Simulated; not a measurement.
## A computed series for SnO: response to strain

Base system: SnO (space group P4/nmm, No. 129; a = 3.837 Å, c = 4.759 Å; layered, stacked along the Cartesian z axis). Axes: x, y, z lie along a, b, c of the conventional cell.

Strains are applied to the cell and any free atomic positions relax.

Method: PBE-D3(BJ) (PAW, without spin-orbit coupling).

Notes on the quantities. energy relative to the base: free energy F.

| case | volume per atom | largest internal atomic displacement | energy relative to the base |
|---|---|---|---|
| base | 17.52 Å³ | – | 0 meV/atom |
| uniaxial strain ε_xx = −3.00 % | 16.99 Å³ | ___ | +4.7 meV/atom |
| uniaxial strain ε_xx = −2.40 % | 17.10 Å³ | ___ | ___ |
| uniaxial strain ε_xx = −1.80 % | 17.20 Å³ | 0.017 Å | +1.7 meV/atom |
| uniaxial strain ε_xx = −1.20 % | 17.31 Å³ | 0.011 Å | +0.7 meV/atom |
| uniaxial strain ε_xx = −0.60 % | 17.41 Å³ | – | +0.2 meV/atom |

Question: Fill in the withheld entries from the trend.

Answer: 
- uniaxial strain ε_xx = −3.00 %, largest internal atomic displacement: 0.029 Å
- uniaxial strain ε_xx = −2.40 %, largest internal atomic displacement: 0.023 Å
- uniaxial strain ε_xx = −2.40 %, energy relative to the base: +3.0 meV/atom

Whether these cells are dynamically stable was not tested. The final runs are not spin-polarised.
